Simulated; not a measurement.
Start from BeSe in the zinc blende structure (space group F-43m, No. 216; a = 5.129 Å).

One thing is altered: full substitution Be → Mg; the structure is relaxed again.

Levels (PAW): PBEsol (420 eV, no SOC); r2SCAN (500 eV, no spin-orbit coupling); HSE06 (420 eV, no SOC).

At the geometry relaxed with PBEsol, these levels gave the following band gaps, in shuffled order: (a) 3.36 eV, (b) 3.64 eV, (c) 2.52 eV.

### Question
Match each gap to its level.

### Answer
(a) r2SCAN; (b) HSE06; (c) PBEsol.

Single points use the geometry relaxed with PBEsol. Whether these cells are dynamically stable was not tested. For MgSe in this form, whether it has been made was not checked. This is not the structure that MgSe has at room temperature and ambient pressure.
